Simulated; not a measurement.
# ZrN: uniaxial strain ε_zz = +2.29 %

Start from ZrN in the rock salt structure (space group Fm-3m, No. 225; a = 4.5956 Å; relaxed with 0.1 eV smearing). Axes: x, y, z lie along the cube axes.

Modification: the cell is stretched by 2.29 % along z with no lateral relaxation, atoms relaxed at fixed cell.

The values are results of PBE (plane waves to 420 eV, PAW, scalar-relativistic without spin-orbit coupling), earlier PAW set, not measurements. Γ-centred 22×22×22 mesh, Fermi–Dirac width 0.1 eV.

The space group changes from Fm-3m (No. 225) to I4/mmm (No. 139) and the shortest interatomic distance stays 2.298 Å. The energy increases by 9.6 meV/atom and the pressure (mean of the normal stresses, compression positive) goes from zero to -5.1 GPa. The band gap remains zero and the stress (xx, yy, zz, yz, xz, xy; compression positive) is (-2.4, -2.4, -10.5, 0.0, 0.0, 0.0) GPa.

No phonon test of stability was made. All final runs are without spin polarisation. An odd electron count without spin: ZrN.

The program is a quantum-chemistry and plane-wave code.
